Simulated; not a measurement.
**Relaxation of the atoms of the (110) slab of TiSi2 (cut from a parent of space group no. 63; 12 atoms in the cell) at several settings**

```
CELL_PARAMETERS angstrom
      3.58014     0.00000     0.00000
      0.00000     7.01529     0.00000
      0.00000     0.00000    18.17540
ATOMIC_POSITIONS crystal
  Si 0.25000 0.77263 0.35201
  Si 0.75000 0.55451 0.33012
  Si 0.25000 0.06723 0.48195
  Si 0.75000 0.13223 0.38811
  Si 0.25000 0.64495 0.53994
  Si 0.75000 0.42683 0.51805
  Si 0.25000 0.93955 0.66988
  Si 0.75000 0.00455 0.57604
  Ti 0.25000 0.40665 0.41565
  Ti 0.75000 0.79280 0.45441
  Ti 0.25000 0.27897 0.60358
  Ti 0.75000 0.66512 0.64233
```

Base: the program with PBE, PAW files. Its settings: basis.ecutwfc = 30.9 Ry; kpoints.mp_grid.grid = 9 5 1; hamiltonian.xc = pbe; hamiltonian.pseudopotentials = {kind: paw} (the program's default PAW files); scf.occupations.method = gaussian; scf.occupations.width = 0.0147 Ry; efield.axis = 3; efield.dipole_correction = true.

Each line gives the change from the base single point and the result:

- relax: default → atoms: largest force (vector length) 0.004 eV/Å; relaxation steps 7; free energy against the base single point -26.3 meV/atom.
- atoms moved at random; relax: default → atoms; relax.f_tol: default → 0.005 eV/Å: largest force (vector length) 0.001 eV/Å; relaxation steps 8; free energy against the base single point -26.3 meV/atom.
- atoms moved at random; scf.convergence.dr2_threshold: default (1e-07 eV) → 0.001 eV; relax: default → atoms; relax.f_tol: default → 0.03 eV/Å: largest force (vector length) 0.026 eV/Å; relaxation steps 6; free energy against the base single point -26.3 meV/atom.

The starting cell comes from a database of computed structures (which also holds hypothetical and non-ambient phases and stackings), without a prior relaxation at this level. The slab is cut from that crystal, and its faces are unrelaxed in the base single point only; the runs above relax all atoms in the fixed cell. Its lattice was rescaled in the plane by a random factor within 2.5 % of one. Spin polarisation is off. In the base run, forces exceed 1 eV/Å.

Keys are those of the program.
